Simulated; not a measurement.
Starting geometry of a relaxation of a model of amorphous silicon carbide (Si24C40), as a machine-learned potential (CHGNet) and a short ab initio anneal left it, thermal displacements included (the thermostat lags, so the frame can be far hotter than the set 300 K). It is a model cell: composition and starting density were chosen by hand, and all elements were melted together.

```xyz
64
Lattice="8.9635 0.0000 0.0000 0.0000 8.9635 0.0000 0.0000 0.0000 8.9635" Properties=species:S:1:pos:R:3 pbc="T T T"
Si     8.1566     1.5023     0.7388
Si     0.6363     3.9289     3.1082
Si     4.7752     6.5502     6.0937
Si     0.2429     7.4669     6.0653
Si     6.7766     3.8279     0.4603
Si     6.2751     8.4150     4.7587
Si     4.9837     2.1898     0.0967
Si     4.0776     2.2092     5.6927
Si     4.4271     1.5898     2.8093
Si     6.2039     4.2541     6.8895
Si     3.1725     4.3754     8.0684
Si     5.6890     8.0634     8.0453
Si     7.3578     2.3448     5.9940
Si     2.8260     0.1976     0.6600
Si     3.4198     8.7550     4.3489
Si     1.1060     3.0819     7.6082
Si     8.7055     0.3573     6.8381
Si     8.4154     6.3015     8.5205
Si     1.7981     4.5113     5.1466
Si     4.9859     4.7996     4.1584
Si     4.9626     7.3500     2.0399
Si     2.3567     7.3487     7.9541
Si     3.0107     6.2630     2.7313
Si     2.3528     0.2903     7.0523
C      0.7500     7.2504     4.2490
C      2.0908     0.1099     2.5663
C      6.2502     5.4972     5.4064
C      0.3805     2.1115     3.5072
C      2.0606     7.6371     3.5370
C      1.4369     4.7691     6.8966
C      7.5456     8.1564     8.1903
C      5.6544     5.8571     2.6167
C      6.4172     5.3175     8.5079
C      8.2757     3.0069     8.8017
C      5.3118     2.8637     4.0887
C      7.5028     6.6930     4.9371
C      8.5781     2.1430     7.4316
C      0.0521     1.3166     2.3814
C      2.9203     3.6971     1.0660
C      3.2823     5.4329     4.3828
C      8.3583     8.8440     0.1264
C      4.7195     0.3708     0.1175
C      4.4920     3.0946     7.2052
C      0.7589     0.1261     2.0383
C      2.2295     2.5812     5.2012
C      8.1912     6.1101     2.3442
C      7.0284     5.2160     2.3046
C      7.8694     2.1120     4.1641
C      7.5462     0.8245     5.0583
C      1.7120     1.8311     4.0910
C      3.4667     2.4119     0.9441
C      8.6362     6.8266     1.2078
C      8.4682     6.6905     3.8256
C      6.7780     2.9768     3.5094
C      3.9809     6.1998     7.9442
C      5.0268     8.5216     6.2571
C      2.7166     1.2225     3.3406
C      5.0045     8.7052     3.2740
C      2.3846     4.3444     2.1218
C      3.7488     0.4178     5.9828
C      0.8433     6.1407     7.3794
C      7.2921     3.8711     2.5928
C      0.3797     8.0872     0.9314
C      5.2930     6.3852     8.6829
```

Calculation: PBE, scalar-relativistic without spin-orbit coupling (plane waves to 420 eV, PAW). Sampling: one k-point at (1/4, 1/4, 1/4); Fermi-Dirac width 0.05 eV; no spin polarisation. The cell may change its shape at fixed volume.

Cut-offs for bonds: Si-Si 2.66 Å, Si-C 2.22 Å, C-C 1.80 Å.

Problem. What does the relaxation do?

Solution. The energy falls by 250 meV/atom in 22 steps, and the largest force component goes from 5.12 to 0.026 eV/Å. The run converged. Stress components of up to 5.6 GPa stay. Mean coordination at one set of cut-offs (metal atoms count anions alone where O, N, F or Cl are present): Si 4.25 to 4.21, C 3.45 to 3.58. A later run seeded with moments lost them.

Problem. How do the atoms move (Å, apart from the cell's own change and a common shift)?

Solution. 
```
atom     dx     dy     dz
----  -----  -----  -----
C32    0.31  -0.80  -0.37
C58    0.31  -0.78   0.15
C62    0.60   0.09   0.56
Si21   0.14  -0.70  -0.06
Si14   0.12   0.63  -0.19
Si9   -0.09   0.30  -0.53
Si7   -0.21   0.38  -0.43
C42    0.23   0.46   0.18
C47    0.40  -0.20   0.24
Si5   -0.42   0.27  -0.02
Si18  -0.46   0.13  -0.09
Si4   -0.25  -0.40  -0.06
Si22  -0.38  -0.06   0.24
C59   -0.34   0.28   0.00
C37   -0.42   0.08   0.06
Si16  -0.27   0.06   0.33
C38    0.37  -0.03  -0.19
C54    0.34  -0.16   0.15
C57    0.15  -0.37  -0.08
Si10  -0.16   0.26  -0.26
Si3   -0.38  -0.03  -0.07
C26    0.10  -0.36  -0.10
C43   -0.10   0.34  -0.13
Si19   0.16  -0.23   0.23
Si2    0.12  -0.02   0.34
C39   -0.27   0.21  -0.09
Si23  -0.03  -0.26   0.23
C40    0.16  -0.03   0.30
C33   -0.13   0.21  -0.22
C34   -0.29  -0.03   0.15
Si15   0.21  -0.17  -0.16
C51   -0.20   0.22   0.08
C30   -0.07  -0.04   0.30
C64   -0.18   0.23   0.07
Si12  -0.01   0.29   0.07
Si20   0.16  -0.13  -0.19
C45    0.24   0.00  -0.14
C35    0.15  -0.08  -0.22
C55   -0.24   0.06   0.12
C27   -0.14   0.19  -0.14
C44    0.21  -0.07  -0.16
Si24  -0.15   0.04   0.20
Si13  -0.13   0.17   0.13
C48    0.15  -0.19  -0.01
Si1    0.18   0.05   0.15
Si11  -0.15   0.18   0.03
C28    0.22  -0.05  -0.02
C50    0.21  -0.03  -0.03
C56   -0.04  -0.19   0.09
C31    0.10   0.04  -0.15
C46    0.07   0.15   0.06
Si8    0.11   0.00  -0.15
Si6    0.11  -0.13   0.05
C61   -0.17  -0.05  -0.03
Si17   0.00   0.16  -0.02
C60    0.13  -0.08   0.00
C36   -0.13   0.01   0.07
C52   -0.12   0.06   0.01
C41    0.10   0.04  -0.07
C29    0.04  -0.02  -0.09
C49   -0.05   0.09   0.03
C53    0.07   0.03  -0.04
C63   -0.01   0.00  -0.08
C25    0.03   0.00  -0.05
```
